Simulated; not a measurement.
# Energy to part ZrCl4 (P2/c) into free ZrCl4 molecules, per molecule: levels of theory

This concerns the energy to part ZrCl4 (P2/c) into free ZrCl4 molecules, per molecule. Reaction: ZrCl4 (P2/c) → ZrCl4 (gas).

ZrCl4 (P2/c), 10 atoms in the cell. Conventional cell: a = 6.349 Å, b = 7.449 Å, c = 6.215 Å, α = 90.00°, β = 108.59°, γ = 90.00°.

An isolated ZrCl4 molecule (singlet) in a box of 14 × 14 × 15 Å.

The program with PAW potentials; structures come from PBE+D3(BJ) relaxations, nuclei static, no net charge. The program runs with its default PAW set. Other levels take these structures. HSE06 runs on coarser k-point meshes, mended by the PBE difference between the two meshes. The lattices are those relaxed with PBE+D3(BJ), so at other levels the solids can be strained, which adds to the spread.

| Level | value (eV) |
|---|---|
| PBE+D3(BJ) | [?] |
| LDA | 1.19 |
| PBEsol | 0.58 |
| RPBE | -0.31 |
| HSE06+D3(BJ) | [?] |

Task: Some entries are withheld; supply them.

Result: 
- PBE+D3(BJ), value (eV): 1.04
- HSE06+D3(BJ), value (eV): 1.30

The levels span 1.61 eV, from RPBE (-0.31) to HSE06+D3(BJ) (1.30). They disagree on the sign.

Rough cost of one single point on ZrCl4 (P2/c), against PBEsol's on the same shared machine and with each level's own mesh and cutoff: HSE06 about 10 times (HSE06 on a 4×4×3 mesh, the others on 6×6×6).
